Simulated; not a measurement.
# A computed series for Lu: response to strain

Base system: Lu in the hcp (Mg type) structure (space group P6_3/mmc, No. 194; relaxed with 0.1 eV smearing).

```xyz
2
Lattice="3.5062 0.0000 0.0000 -1.7531 3.0364 0.0000 0.0000 0.0000 5.4820" Properties=species:S:1:pos:R:3 pbc="T T T"
Lu     1.7531     1.0121     4.1115
Lu     0.0000     2.0243     1.3705
```

Cartesian axes are those of the cell as printed.

Strains are applied to the cell and any free atomic positions relax.

The values are results of DFT with PBE, PAW potentials and a 420 eV plane-wave cutoff, spin-orbit coupling left out, not measurements.

Notes on the quantities. energy relative to the base: free energy F.

```tsv
uniaxial strain ε_zz (%)	energy relative to the base (meV/atom)
-3	7.9
-2.5	5.4
-2	3.5
-1.5	1.9
-1	0.8
-0.5	?
0	0.0
```

Question: Fit ΔE = Aε² + Bε³ (ε in %) to the rows shown and predict the withheld row.

Answer: Least squares on the printed values gives A = 0.826 and B = -0.017 meV/atom (largest residual 0.1 meV/atom); this predicts 0.2 meV/atom, and the run gives 0.2 meV/atom, in agreement.

Stability against distortions was not tested.
